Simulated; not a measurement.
Functionals compared on NH3 on the 1x1 (101) surface of anatase TiO2 (cut with top plane O), one in a 2x1 cell, started at the site 'over Ti at depth 1.4 Å', in the program (plane waves, PAW). The structure was relaxed with PBE; the other rows are single points on it, each with its references at the same level. Cutoff 420 eV (500 eV for r2SCAN). HSE06 used the coarser mesh 2x3x1.

Host crystal: anatase TiO2, with a band gap (PBE, scalar-relativistic without spin-orbit coupling).

Model: 40-atom slab, 9.4 Å thick at the start under the adsorbate (thin: gaps and levels are the slab's own), 3x4x1 mesh, Fermi-Dirac 0.01 eV, dipole correction, 14 atoms held, the rest relaxed; no symmetry held; no spin, no spin-orbit, no U, no dispersion correction. At the end it is bonded to Ti. In PBE it is, or lies within 0.03 eV of, the lowest of the starts that converged. These notes are the PBE run's. Adsorption energies are against NH3(g). A negative adsorption energy means that the adsorbate is more stable on the surface than in its reference.

A dash marks a value that is undefined for that row or was read on another mesh.

| functional | adsorption energy (eV) | gap of the slab on its k-mesh (eV) | highest filled level below the top vacuum level (eV) | rough cost of the single point |
|---|---|---|---|---|
| PBE | -0.79 | 2.51 | 5.53 | – |
| RPBE | -0.54 | 2.55 | 5.42 | about 100 core-seconds (a rough figure) |
| r2SCAN | [?] | [?] | [?] | around 4 core-minutes (rough) |
| HSE06 | -0.88 | – | – | roughly 40 core-minutes |

Question: What belongs in the gaps?

Answer: 
- r2SCAN, adsorption energy (eV): -1.01
- r2SCAN, gap of the slab on its k-mesh (eV): 2.87
- r2SCAN, highest filled level below the top vacuum level (eV): 5.84

The program is an electronic-structure code.
